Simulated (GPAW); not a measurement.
# GPAW run on MgSe (F-43m, 2 atoms in the cell): self-consistent single point

Method of the run: PBEsol, GPAW PAW datasets PBEsol (made by gpaw-setup) (plane waves; GPAW).

The input file:

```python
from ase import Atoms
from ase.units import GPa
from gpaw import GPAW, PW, FermiDirac

atoms = Atoms(['Mg', 'Se'],
              cell=[[0.000000, 2.968930, 2.968930],
                    [2.968930, 0.000000, 2.968930],
                    [2.968930, 2.968930, 0.000000]],
              scaled_positions=[[0.000000, 0.000000, 0.000000],
                                [0.250000, 0.250000, 0.250000]],
              pbc=True)

calc = GPAW(mode=PW(850),
            xc='PBEsol',
            kpts=(7, 7, 7),
            occupations=FermiDirac(0.0),
            nbands=-8,
            convergence={'density': 1e-05, 'energy': 1e-05, 'bands': -6},
            symmetry={'symmorphic': False, 'tolerance': 0.0005},
            maxiter=120,
            txt='-')

atoms.calc = calc

energy = atoms.get_potential_energy()
print('Energy (eV):', round(energy, 6))
forces = atoms.get_forces()
print('Forces (eV/Ang):')
print(forces.round(5))
stress = atoms.get_stress()
print('Stress (GPa, Voigt):', (stress / GPa).round(4))
```

The program printed (abridged):

```
Input parameters:
  convergence: {bands: -6,
                density: 1e-05,
                energy: 1e-05}
  kpts: [7 7 7]
  maxiter: 120
  mode: {ecut: 850.0,
         name: pw}
  nbands: -8
  occupations: {fixmagmom: False,
                name: fermi-dirac,
                width: 0.0}
  symmetry: {symmorphic: False,
             tolerance: 0.0005}
  xc: PBEsol

species:
  Mg:
    name: Magnesium
    Z: 12.0
    valence: 10
    core: 2
    charge: 0.0
    file: Mg.PBEsol.gz

    # Using partial waves for Mg as LCAO basis

  Se:
    name: Selenium
    Z: 34.0
    valence: 6
    core: 28
    charge: 0.0
    file: Se.PBEsol.gz

    # Using partial waves for Se as LCAO basis

Reference energy: -71496.016937  # eV

Spin-paired calculation

Convergence criteria:
 Maximum [total energy] change in last 3 cyles: 1e-05 eV / valence electron
 Maximum integral of absolute [dens]ity change: 1e-05 electrons / valence electron
 Maximum integral of absolute [eigenst]ate change: 4e-08 eV^2 / valence electron
 Maximum number of scf [iter]ations: 120

Symmetries present (total): 24
Symmetries with fractional translations: 0
343 k-points: 7 x 7 x 7 Monkhorst-Pack grid
20 k-points in the irreducible part of the Brillouin zone
       k-points in crystal coordinates                weights
   0:     0.00000000    0.00000000    0.00000000          1/343
   1:     0.14285714    0.14285714    0.00000000          6/343
   2:     0.14285714    0.14285714    0.14285714          8/343
   [... 7 lines left out ...]
          ...
  19:     0.42857143    0.42857143    0.42857143          8/343

Wave functions: Plane wave expansion
  Cutoff energy: 850.000 eV
  Number of coefficients (min, max): 2891, 2958
  Pulay-stress correction: 0.000000 eV/Ang^3 (de/decut=0.000000)

Occupation numbers: # Zero width

Eigensolver

Densities:
  Coarse grid: 30*30*30 grid
  Fine grid: 60*60*60 grid
  Total Charge: 0.000000

Density mixing:
  Method: separate
  Backend: pulay
  Linear mixing parameter: 0.05
  old densities: 5
  Damping of long wavelength oscillations: 50

Hamiltonian:
  XC and Coulomb potentials evaluated on a 60*60*60 grid
  External potential:
    NoExternalPotential

XC parameters: PBEsol with 2 nearest neighbor stencil

Number of atoms: 2
Number of atomic orbitals: 12
Number of bands in calculation: 16
Number of valence electrons: 16
Bands to converge: 10

Density initialized from atomic densities
  12 bands from LCAO basis set
  4 bands from random numbers

Atomic positions and initial magnetic moments

Positions:
   0 Mg     0.000000    0.000000    0.000000    ( 0.0000,  0.0000,  0.0000)
   1 Se     1.484465    1.484465    1.484465    ( 0.0000,  0.0000,  0.0000)

Unit cell:
           periodic     x           y           z      points  spacing
  1. axis:    yes    0.000000    2.968930    2.968930    30     0.1143
  2. axis:    yes    2.968930    0.000000    2.968930    30     0.1143
  3. axis:    yes    2.968930    2.968930    0.000000    30     0.1143

  Lengths:   4.198701   4.198701   4.198701
  Angles:   60.000000  60.000000  60.000000

Effective grid spacing dv^(1/3) = 0.1247

     iter     time        total  log10-change:
                         energy   eigst   dens
iter:   1 --:--:--    -8.352860   +0.50
iter:   2 --:--:--    -8.311022   -0.48  -1.13
iter:   3 --:--:--    -8.098732   -1.35  -1.17
iter:   4 --:--:--    -8.101869   -2.21  -1.56
iter:   5 --:--:--    -8.104958   -2.77  -1.65
iter:   6 --:--:--    -8.103444   -3.50  -2.40
iter:   7 --:--:--    -8.103449   -4.73  -3.01
iter:   8 --:--:--    -8.103449c  -4.94  -2.94
iter:   9 --:--:--    -8.103452c  -5.87  -3.68
iter:  10 --:--:--    -8.103452c  -6.76  -3.85
iter:  11 --:--:--    -8.103448c  -6.81  -3.87
iter:  12 --:--:--    -8.103447c  -6.88  -3.99
iter:  13 --:--:--    -8.103447c  -8.40c -4.78
iter:  14 --:--:--    -8.103447c  -8.46c -4.90
iter:  15 --:--:--    -8.103447c  -9.25c -5.00
iter:  16 --:--:--    -8.103447c  -9.68c -5.07c

Converged after 16 iterations.

Dipole moment: (-3.172832, -3.172832, -3.172832) |e|*Ang

Energy contributions relative to reference atoms: (reference = -71496.016937)

Kinetic:         +9.495517
Potential:       -8.588333
External:        +0.000000
XC:              -8.952092
Entropy (-ST):   +0.000000
Local:           -0.058538
SIC:             +0.000000
--------------------------
Free energy:     -8.103447
Extrapolated:    -8.103447

Showing only first 2 kpts
 Kpt  Band  Eigenvalues  Occupancy
  0     6      1.94441    2.00000
  0     7      1.94441    2.00000
  0     8      4.47152    0.00000
  0     9      9.02316    0.00000

  1     6      1.68696    2.00000
  1     7      1.68696    2.00000
  1     8      5.71553    0.00000
  1     9      8.29589    0.00000

Fermi level: 3.20797

Gap: 2.527 eV
Transition (v -> c):
  (s=0, k=0, n=7, [0.00, 0.00, 0.00]) -> (s=0, k=0, n=8, [0.00, 0.00, 0.00])
No difference between direct/indirect transitions
Energy (eV): -8.103447

Forces in eV/Ang:
  0 Mg    0.00000   -0.00000   -0.00000
  1 Se    0.00000    0.00000   -0.00000

Stress tensor:
    -0.000271     0.000000     0.000000
     0.000000    -0.000271     0.000000
     0.000000     0.000000    -0.000271
Stress (GPa, Voigt): [-0.0435 -0.0435 -0.0435  0.      0.      0.    ]
```

The run converged in 16 iterations. GPAW prints stress with tension positive.

The starting cell comes from a database of computed structures (which also holds hypothetical and non-ambient phases and stackings), without a prior relaxation at this level.

Cost on one core of a shared machine: roughly 50 s.
